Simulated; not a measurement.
The parent structure is AgI in the rock salt structure (space group Fm-3m, No. 225; a = 6.0312 Å; a model cell, its experimental status unchecked). Axes: x, y, z lie along the cube axes.

The change: tensor shear ε_yz = +0.30 % (engineering shear γ = 0.0060), atoms relaxed at fixed cell.

Levels (PAW): PBE-D3(BJ) (420 eV, spin-orbit coupling left out); HSE06 (420 eV, no SOC); PBE+SOC (420 eV, with spin-orbit coupling).

At the geometry relaxed with PBE-D3(BJ), these levels gave the following band gaps, in shuffled order: (a) 1.67 eV, (b) 0.55 eV, (c) 0.31 eV.

Question: Match each gap to its level.

Answer: (a) HSE06; (b) PBE-D3(BJ); (c) PBE+SOC.

Single points use the geometry relaxed with PBE-D3(BJ). HSE06 was sampled on its mesh, a few special points and the semilocal edge points, so its gap is an upper bound. Differences between runs with and without spin-orbit coupling are approximate. Spin-orbit coupling, missing from the scalar runs, can matter with I. The cells carry an imposed strain or load. No phonon test of stability was made. The base started in Pnma and relaxed to Fm-3m at this level. This is not the structure that AgI has at room temperature and ambient pressure.
